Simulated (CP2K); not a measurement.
# Several settings converged on a (001) slab of LiCl (cut from a parent of space group no. 225; 4 atoms in the cell)

```xyz
4
Lattice="3.6454 0.0000 0.0000 -3.6454 3.6454 0.0000 0.0000 0.0000 16.5777" Properties=species:S:1:pos:R:3 pbc="T T T"
Cl    -1.8227     1.8227     9.5777
Cl     0.0000     0.0000     7.0000
Li     0.0000     0.0000     9.5777
Li    -1.8227     1.8227     7.0000
```

Base method: PBEsol, GPW, DZVP-MOLOPT-SR-GTH basis, GTH-PBE potentials (GTH_POTENTIALS) in CP2K.

Base settings: CUTOFF = 400 Ry; REL_CUTOFF = 50 Ry; SMEAR/METHOD = FERMI_DIRAC; ELECTRONIC_TEMPERATURE = 580.23 K; KPOINTS/SCHEME = MONKHORST-PACK 4 4 1; GAMMA_CENTERED = T; XC_FUNCTIONAL = PBE:PBESOL; Cl/BASIS_SET = DZVP-MOLOPT-SR-GTH-q7; Cl/POTENTIAL = GTH-PBE-q7; Li/BASIS_SET = DZVP-MOLOPT-SR-GTH-q3.

Core times come from one kind of shared machine, to one figure; runs under 30 s give none.

**The vacuum**

The mesh stays at the base's, so the ladder's end is converged at best in this setting alone.

Only quantities that move along the ladder and can be compared are tabulated; forces are left out, as grid noise moves with the cell.

```csv
vacuum between outermost atoms (Å),free energy less the last step's (meV/atom),gap on the mesh (eV),core time / last (rough)
3.0,-121.78,5.526,–
4.0,-29.98,5.125,–
5.0,-8.11,5.109,0.5
6.0,-1.58,5.177,–
7.0,0.23,5.322,–
8.0,0.24,5.454,–
10.0,0.04,5.570,–
12.0,0.00,5.588,0.5
14.0,0.03,5.591,0.6
17.0,0.00,5.590,0.5
20.0,0.03,5.592,0.6
25.0,0.02,5.591,0.7
30.0,0.00,5.590,1
```

Smallest vacuum between outermost atoms (Å) that holds the free energy within 2 meV/atom of the last step, with all finer ones: 6.0; the step before is off by 8.1 meV/atom.

Smallest vacuum between outermost atoms (Å) that holds the gap on the mesh within 0.01 eV of the last step, with all finer ones: 12.0; the step before is off by 0.020 eV.

**The cutoff of the density grid**

The mesh stays at the base's, so the ladder's end is converged at best in this setting alone.

Only quantities that move along the ladder and can be compared are tabulated.

| CUTOFF | free energy less the last step's (meV/atom) | largest difference of a force vector from the last step's (eV/Å) | gap on the mesh (eV) | core time / last (rough) |
|---|---|---|---|---|
| 200 Ry | -20.48 | 0.101 | 5.574 | 0.4 |
| 240 Ry | -2.44 | 0.044 | 5.590 | – |
| 280 Ry | -0.83 | 0.009 | 5.586 | 0.5 |
| 340 Ry | -0.10 | 0.001 | 5.588 | 0.5 |
| 400 Ry | -0.02 | 0.003 | 5.591 | 0.5 |
| 480 Ry | 0.00 | 0.000 | 5.592 | 0.6 |
| 600 Ry | 0.00 | 0.000 | 5.592 | 0.8 |
| 800 Ry | 0.00 | 0.000 | 5.592 | 1 |

Coarsest CUTOFF that holds the forces within 0.02 eV/Å of the last step, with all finer ones: 280 Ry; the step before is off by 0.044 eV/Å.

Coarsest CUTOFF that holds the free energy within 2 meV/atom of the last step, with all finer ones: 280 Ry; the step before is off by 2.4 meV/atom.

Coarsest CUTOFF that holds the gap on the mesh within 0.01 eV of the last step, with all finer ones: 240 Ry; the step before is off by 0.018 eV.

On the base run: the starting cell has typed, rounded lattice constants, without a prior relaxation at this level. The slab is cut from that crystal, and its faces are unrelaxed. Its lattice was rescaled by up to half a per cent. Spin polarisation is off, which suits this closed-shell ionic slab; a gap of a slab can lie between surface states. Values carry the incompleteness of an atom-centred basis. The potentials were made for another functional than the one used.
